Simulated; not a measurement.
**NaCl: strain tensor (xx, yy, zz, yz, xz, xy) = (−1.18, +1.18, +0.23, −1.07, +0.38, −0.26) %**

Start from NaCl in the rock salt structure (space group Fm-3m, No. 225; a = 5.6955 Å). Axes: x, y, z lie along the cube axes.

The change: strain tensor (xx, yy, zz, yz, xz, xy) = (−1.18, +1.18, +0.23, −1.07, +0.38, −0.26) %, atoms relaxed at fixed cell.

Computed with PBE (PAW; 420 eV plane waves; scalar-relativistic without spin-orbit coupling). Γ-centred 10×10×10 mesh, Fermi–Dirac width 0.05 eV.

| quantity | base | changed | shift |
|---|---|---|---|
| volume per atom | 23.09 Å³ | 23.14 Å³ | +0.05 Å³ |
| space group | Fm-3m (No. 225) | P-1 (No. 2) | – |
| shortest interatomic distance | 2.848 Å | 2.814 Å | -0.034 Å |
| energy relative to the base (free energy F) | 0 meV/atom | +1.2 meV/atom | +1.2 meV/atom |
| pressure (mean of the normal stresses, compression positive) | 0.00 GPa | -0.02 GPa | -0.02 GPa |
| band gap | 5.00 eV | 4.94 eV | -0.052 eV |
| gap character | direct at Γ | direct at Γ | – |
| electron mass | 0.40 mₑ (at Γ) | 0.40 mₑ (at Γ) | – |
| valence-band top at Γ (three highest levels, from the VBM) | 0.00, 0.00, 0.00 eV | 0.00, -0.04, -0.08 eV | – |
| stress (xx, yy, zz, yz, xz, xy; compression positive) | – | (0.43, -0.40, -0.09, 0.26, -0.10, 0.07) GPa | – |

Final structure:

```
CELL_PARAMETERS angstrom
      0.00342     2.85090     2.82384
      2.82498    -0.03788     2.86513
      2.80676     2.87396    -0.01965
ATOMIC_POSITIONS crystal
  Cl 0.00000 0.00000 0.00000
  Na 0.50000 0.50000 0.50000
```

Effective masses come from finite differences of ±0.01 Å⁻¹. No phonon test of stability was made. Labels are those of the standard path for the cell's own space group.
